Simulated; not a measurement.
Computed with PBE (plane waves to 420 eV, PAW).

Host crystal: hexagonal WC, a metal or without a clear band gap (PBE).

Electrostatic potential energy of an electron, averaged over planes parallel to the surface, in eV from the Fermi level, for C on the 1x1 (0001) surface of hexagonal WC (cut with top plane W), one in a 2x1 cell, started at the site 'bridge W-W (span 2.9 Å)':

(z (Å), V (eV)): (5.54, 4.92); (5.83, 4.91); (6.12, 4.91); (6.42, 4.90); (6.71, 4.88); (7.00, 4.83); (7.29, 4.75); (7.58, 4.56); (7.88, 4.19); (8.17, 3.45); (8.46, 1.99); (8.75, -0.91); (9.04, -6.96); (9.33, -14.78); (9.62, -20.07); (9.92, -20.30); (10.21, -15.66); (10.50, -9.49); (10.79, -8.24); (11.08, -9.95); (11.38, -8.50); (11.67, -6.87); (11.96, -11.54); (12.25, -18.19); (12.54, -21.39); (12.83, -19.32); (13.12, -13.10); (13.42, -7.41); (13.71, -7.98); (14.00, -9.61); (14.29, -7.72); (14.58, -7.14); (14.88, -12.93); (15.17, -19.19); (15.46, -21.30); (15.75, -18.12); (16.04, -11.52); (16.33, -7.12); (16.62, -8.64); (16.92, -9.39); (17.21, -7.00); (17.50, -7.92); (17.79, -14.48); (18.08, -20.00); (18.38, -20.87); (18.67, -16.77); (18.96, -10.77); (19.25, -6.38); (19.54, -3.13); (19.83, 0.93); (20.12, 3.89); (20.42, 5.07); (20.71, 5.55); (21.00, 5.75); (21.29, 5.84); (21.58, 5.87); (21.88, 5.89); (22.17, 5.89); (22.46, 5.89); (22.75, 5.89); (23.04, 5.90); (23.33, 5.90); (23.62, 5.90)

Slab: 15 atoms, 8.4 Å thick at the start under the adsorbate (thin: gaps and levels are the slab's own); k 6x12x1, smearing 0.1 eV, dipole-corrected; 6 atoms held, the rest relaxed; symmetry of the start imposed; no spin, no spin-orbit, no U, no dispersion correction. At the end it is bonded to 3 W. In PBE it is, or lies within 0.03 eV of, the lowest of the starts that converged.

**Question.** The surface cell has an area of 14.79 Å². What dipole along the normal does the step between the two vacuum levels imply?

**Answer.** the top vacuum level lies 0.98 eV above the bottom one; p = −ε₀ A ΔV (ε₀ = 0.005526 e/(V·Å)) gives -0.08 e·Å a cell.
